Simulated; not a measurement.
ScAg (Pm-3m), PBEsol, DFPT electron-phonon coupling, linearised Boltzmann equation run with an electronic-structure code: phonon-limited resistivity 21.4 μΩ·cm at 300 K, 28.9 μΩ·cm at 400 K, current-weighted mean free path 5.1 nm.

### Question
What temperature coefficient of resistance follows, and how does it compare with 1/T?

### Answer
(ρ₄₀₀ − ρ₃₀₀)/(100 K × ρ₃₀₀) = 3.50×10⁻³ K⁻¹, against 1/T = 3.33×10⁻³ K⁻¹ for a resistivity proportional to T. It lies higher because phonons are still being populated at 300 K; impurities would add a constant and lower it.

### Question
What is the classical skin depth at 100 GHz (nonmagnetic, μ₀ = 1.257×10⁻⁶ H/m)?

### Answer
δ = √(ρ/(π f μ₀)) = 736 nm.

### Question
Estimate the resistivity of a 80 nm square wire with diffuse walls from ρ ≈ ρ₀(1 + 3ℓ/4d).

### Answer
1 + 0.75 × 5.1/80 = 1.05, so ρ ≈ 22.4 μΩ·cm and a line 1 μm long has 35.0 Ω. The formula is the free-electron limit for d well above ℓ; grain boundaries add to it.

A metal at this level (no band gap). Only scattering by harmonic phonons is included (no impurities, grain boundaries, electron-electron scattering or thermal expansion). Spin-orbit coupling is left out. The squared frequency of the phonon mode least converged on the k mesh is uncertain by about 13 %. Halving the electron mesh (24x24x24) moves the resistivity by up to 5 % at 300 K, the mean free path by up to 10 %. Smearing 0.20 eV; phonons on a 4x4x4 q mesh, which this run doesn't test.

Formula and space group known from diffraction (Crystallography Open Database), not checked to be the room-temperature form: ScAg (Pm-3m).
